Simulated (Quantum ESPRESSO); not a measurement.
## Worked example: self-consistent single point of ZrSiO4 (I4_1/amd, 12 atoms in the cell) in Quantum ESPRESSO

Method of the run: PBE, PseudoDojo standard norm-conserving (PBE) pseudopotentials (plane waves; Quantum ESPRESSO).

Input as run:

```fortran
&CONTROL
    calculation = 'scf',
    prefix = 'ZrSiO4',
    outdir = './work',
    pseudo_dir = './',
    tprnfor = .true.,
    tstress = .true.,
/
&SYSTEM
    ibrav = 7,
    celldm(1) = 12.5772385183,
    celldm(3) = 0.905660626830,
    nat = 12,
    ntyp = 3,
    ecutwfc = 85,
    occupations = 'smearing',
    smearing = 'gauss',
    degauss = 0.0036749,
/
&ELECTRONS
    conv_thr = 1.0d-9,
    mixing_beta = 0.3,
/
ATOMIC_SPECIES
Zr    91.2240  Zr.upf
Si    28.0850  Si.upf
O     15.9990  O.upf
ATOMIC_POSITIONS {crystal}
Zr    0.0000000000    0.0000000000    0.0000000000
Zr   -0.5000000000    0.2500000000    0.7500000000
Si    0.0000000000    0.5000000000    0.5000000000
Si   -0.5000000000    0.7500000000    0.2500000000
O    -0.8159800000    0.3207000000    0.1366800000
O    -0.6840200000    0.7547200000    0.0707000000
O    -0.1840200000    0.3207000000    0.5047200000
O    -0.3159800000    0.3866800000    0.0707000000
O    -0.6840200000    0.9293000000    0.6133200000
O    -0.1840200000    0.8633200000    0.6793000000
O    -0.3159800000    0.9293000000    0.2452800000
O    -0.8159800000    0.4952800000    0.6793000000
K_POINTS {automatic}
4 4 4  1 1 1
```

Log, with long lists cut:

```
     G-vector sticks info
     --------------------
     sticks:   dense  smooth     PW     G-vecs:    dense   smooth      PW
     Sum        2869    2869    817                95289    95289   14217

     bravais-lattice index     =            7
     lattice parameter (alat)  =      12.5772  a.u.
     unit-cell volume          =     900.9307 (a.u.)^3
     number of atoms/cell      =           12
     number of atomic types    =            3
     number of electrons       =        80.00
     number of Kohn-Sham states=           48
     kinetic-energy cutoff     =      85.0000  Ry
     charge density cutoff     =     340.0000  Ry
     scf convergence threshold =      1.0E-09
     mixing beta               =       0.3000
     number of iterations used =            8  plain     mixing
     Exchange-correlation= PBE
                           (   1   4   3   4   0   0   0)

     crystal axes: (cart. coord. in units of alat)
               a(1) = (   0.500000  -0.500000   0.452830 )
               a(2) = (   0.500000   0.500000   0.452830 )
               a(3) = (  -0.500000  -0.500000   0.452830 )

     reciprocal axes: (cart. coord. in units 2 pi/alat)
               b(1) = (  1.000000 -1.000000  0.000000 )
               b(2) = (  0.000000  1.000000  1.104166 )
               b(3) = ( -1.000000  0.000000  1.104166 )

     ./Zr.upf
     Pseudo is Norm-conserving + core correction, Zval = 12.0
     Using radial grid of 1622 points,  6 beta functions with:

     ./Si.upf
     Pseudo is Norm-conserving + core correction, Zval =  4.0
     Using radial grid of 1510 points,  6 beta functions with:

     ./O.upf
     Pseudo is Norm-conserving + core correction, Zval =  6.0
     Using radial grid of  936 points,  5 beta functions with:

     atomic species   valence    mass     pseudopotential
     Zr               12.00    91.22400     Zr( 1.00)
     Si                4.00    28.08500     Si( 1.00)
     O                 6.00    15.99900     O ( 1.00)

     16 Sym. Ops., with inversion, found ( 8 have fractional translation)

   Cartesian axes

     site n.     atom                  positions (alat units)
         1        Zr     tau(   1) = (   0.0000000   0.0000000   0.0000000  )
         2        Zr     tau(   2) = (  -0.5000000   0.0000000   0.2264152  )
         3        Si     tau(   3) = (   0.0000000   0.0000000   0.4528303  )
         4        Si     tau(   4) = (   0.0000000   0.5000000   0.2264152  )
         5        O      tau(   5) = (  -0.3159800   0.5000000  -0.1623850  )
         6        O      tau(   6) = (  -0.0000000   0.6840200   0.0640302  )
         7        O      tau(   7) = (  -0.1840200   0.0000000   0.2904454  )
         8        O      tau(   8) = (   0.0000000   0.3159800   0.0640302  )
         9        O      tau(   9) = (  -0.1840200   0.5000000   0.3888001  )
        10        O      tau(  10) = (   0.0000000   0.1840200   0.6152153  )
        11        O      tau(  11) = (   0.1840200   0.5000000   0.3888001  )
        12        O      tau(  12) = (  -0.5000000   0.3159800   0.1623850  )

     number of k points=    11  Gaussian smearing, width (Ry)=  0.0037
                       cart. coord. in units 2pi/alat
        k(    1) = (   0.0000000   0.0000000   0.2760416), wk =   0.0625000
        k(    2) = (  -0.2500000   0.0000000   0.5520832), wk =   0.2500000
        k(    3) = (   0.5000000   0.0000000  -0.2760416), wk =   0.2500000
        k(    4) = (   0.2500000   0.0000000   0.0000000), wk =   0.1250000
        k(    5) = (  -0.2500000   0.2500000   0.8281248), wk =   0.2500000
        k(    6) = (   0.5000000   0.2500000   0.0000000), wk =   0.2500000
        k(    7) = (   0.2500000   0.2500000   0.2760416), wk =   0.2500000
        k(    8) = (   0.5000000  -0.5000000  -0.8281248), wk =   0.1250000
        k(    9) = (   0.2500000  -0.5000000  -0.5520832), wk =   0.2500000
        k(   10) = (   0.0000000   0.0000000   0.8281248), wk =   0.0625000
        k(   11) = (   0.7500000   0.0000000   0.0000000), wk =   0.1250000

     Dense  grid:    95289 G-vectors     FFT dimensions: (  64,  64,  64)

     Initial potential from superposition of free atoms

     starting charge      79.9940, renormalised to      80.0000

     Self-consistent Calculation

     iteration #  1     ecut=    85.00 Ry     beta= 0.30
     Davidson diagonalization with overlap
     ethr =  1.00E-02,  avg # of iterations =  2.0

     total energy              =    -485.01019842 Ry
     estimated scf accuracy    <       3.58262045 Ry

     iteration #  2     ecut=    85.00 Ry     beta= 0.30
     Davidson diagonalization with overlap
     ethr =  4.48E-03,  avg # of iterations =  2.0

     total energy              =    -485.43710013 Ry
     estimated scf accuracy    <       0.21953752 Ry

     iteration #  3     ecut=    85.00 Ry     beta= 0.30
     Davidson diagonalization with overlap
     ethr =  2.74E-04,  avg # of iterations =  4.8

     total energy              =    -485.47881753 Ry
     estimated scf accuracy    <       0.05667241 Ry

   [... 8 blocks of this kind left out ...]

     iteration # 12     ecut=    85.00 Ry     beta= 0.30
     Davidson diagonalization with overlap
     ethr =  8.21E-11,  avg # of iterations =  2.2

     total energy              =    -485.48922215 Ry
     estimated scf accuracy    <       0.00000002 Ry

     iteration # 13     ecut=    85.00 Ry     beta= 0.30
     Davidson diagonalization with overlap
     ethr =  2.23E-11,  avg # of iterations =  4.0

     End of self-consistent calculation

          k = 0.0000 0.0000 0.2760 ( 11973 PWs)   bands (ev):

   -39.8963 -39.8731 -18.1265 -18.1265 -18.0178 -17.9772 -17.8679 -17.8679
   -10.8222 -10.1342  -9.3071  -9.3054  -8.7482  -8.7482  -8.5806  -8.5806
     0.8025   1.3486   2.4980   2.9818   2.9818   3.1051   4.1024   4.3517
     4.7035   4.7035   4.9204   5.1805   5.5551   5.5551   5.6795   5.6795
     6.6250   6.9279   6.9560   6.9560   7.1812   7.4983   7.4983   7.8308
    12.7122  13.1494  13.2095  13.2095  13.8589  14.0560  14.5934  14.7333

          k =-0.2500 0.0000 0.5521 ( 11931 PWs)   bands (ev):

   -39.8923 -39.8770 -18.1327 -18.1270 -18.0244 -17.9790 -17.8725 -17.8628
   -10.3467 -10.2171  -9.6533  -9.2215  -8.8341  -8.7459  -8.7313  -8.5907
     0.9385   1.6570   2.6077   2.8761   3.5141   3.6482   4.0063   4.3108
     4.6014   4.9327   4.9411   5.1516   5.2009   5.5306   5.6543   5.7323
     5.9361   6.5331   6.6388   6.7407   6.9691   7.2869   7.5816   7.6317
    12.6876  13.0634  13.3580  13.5125  13.8530  14.0737  14.7308  14.8667

   [... 9 blocks of this kind left out ...]

     the Fermi energy is     8.4520 ev

!    total energy              =    -485.48922215 Ry
     estimated scf accuracy    <          4.1E-10 Ry
     smearing contrib. (-TS)   =      -0.00000000 Ry
     internal energy E=F+TS    =    -485.48922215 Ry

     The total energy is F=E-TS. E is the sum of the following terms:
     one-electron contribution =    -120.71451833 Ry
     hartree contribution      =     107.83811896 Ry
     xc contribution           =    -114.17326082 Ry
     ewald contribution        =    -358.43956196 Ry

     convergence has been achieved in  13 iterations

     Forces acting on atoms (cartesian axes, Ry/au):

     atom    1 type  1   force =    -0.00000000    0.00000000    0.00000000
     atom    2 type  1   force =     0.00000000    0.00000000   -0.00000000
     atom    3 type  2   force =     0.00000000   -0.00000000   -0.00000000
     atom    4 type  2   force =     0.00000000    0.00000000    0.00000000
     atom    5 type  3   force =     0.00297260    0.00000000   -0.00419322
     atom    6 type  3   force =    -0.00000000    0.00297260   -0.00419322
     atom    7 type  3   force =    -0.00297260    0.00000000   -0.00419322
     atom    8 type  3   force =     0.00000000   -0.00297260   -0.00419322
     atom    9 type  3   force =    -0.00297260   -0.00000000    0.00419322
     atom   10 type  3   force =     0.00000000    0.00297260    0.00419322
     atom   11 type  3   force =     0.00297260    0.00000000    0.00419322
     atom   12 type  3   force =     0.00000000   -0.00297260    0.00419322

     Total force =     0.014538     Total SCF correction =     0.000010

          total   stress  (Ry/bohr**3)                   (kbar)     P=        7.51
   0.00006356  -0.00000000  -0.00000000            9.35       -0.00       -0.00
  -0.00000000   0.00006356   0.00000000           -0.00        9.35        0.00
  -0.00000000   0.00000000   0.00002598           -0.00        0.00        3.82

   JOB DONE.
```

The run converged in 13 iterations.

The starting cell comes from a database of computed structures (which also holds hypothetical and non-ambient phases and stackings), without a prior relaxation at this level. Its lattice was rescaled by a random factor within 2.5 % of one.

Cost on one core of a shared machine: roughly 3 min.
